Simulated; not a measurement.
Most stable of the computed structures of the (112) surface of germanium against the chemical potentials. Δμ(H) counts from half an H2 molecule at 0 K. Candidates: unpaired: 0 pairs of surface atoms bonded, no caps (1 Ge–Ge bonds formed; like top atoms buckled by 0.7 Å); 1 pair of surface atoms bonded, H on 5 of 6 dangling bonds, none on a one-bond Ge at depth 0.0 Å (like top atoms buckled by 0.4 Å) [spin, 1.0 μB a cell]; 1 pair of surface atoms bonded, H on 5 of 6 dangling bonds, none on a paired Ge at depth 0.0 Å (like top atoms buckled by 0.4 Å) [spin, 1.0 μB a cell]; 1 pair of surface atoms bonded, no caps [spin start, no net moment]; 1 pair of surface atoms bonded, H on every dangling bond (like top atoms buckled by 0.4 Å); 1 pair of surface atoms bonded, H on all but both atoms of one pair (paired Ge at depth 0.0 Å) [spin start, no net moment]; unpaired: 0 pairs of surface atoms bonded, H on every dangling bond; 1 pair of surface atoms bonded, H on 5 of 6 dangling bonds, none on a one-bond Ge at depth 1.2 Å (like top atoms buckled by 0.4 Å) [spin, 1.0 μB a cell]. Reservoirs: Ge: germanium. These are constructed structures in small cells; real faces may alloy, dewet or reconstruct in larger ones, and not all known structures of the face are among them. Slabs of about 14 Å with all that they carry, Fermi-Dirac smearing of 0.025 eV. Bottom of the slabs: built like the top, H on every dangling bond, free. Relaxed from the named starts with such symmetry as they have, on meshes of like density; energies extrapolated to zero smearing; no spin-orbit coupling, no U. Spin-polarised runs, if any, are marked in brackets, and their order is one that fits the cell; the others ran without spin.

These are PBE (plane waves to 420 eV, PAW) values and carry that method's errors.

```csv
Δμ(H) (eV),lowest structure
-2.0,"1 pair of surface atoms bonded, no caps"
-1.5,"1 pair of surface atoms bonded, no caps"
-1.0,"1 pair of surface atoms bonded, no caps"
-0.5,?
0.0,"1 pair of surface atoms bonded, H on every dangling bond"
```

Q: Fill in the missing entries.

A: 
- -0.5, lowest structure: 1 pair of surface atoms bonded, no caps
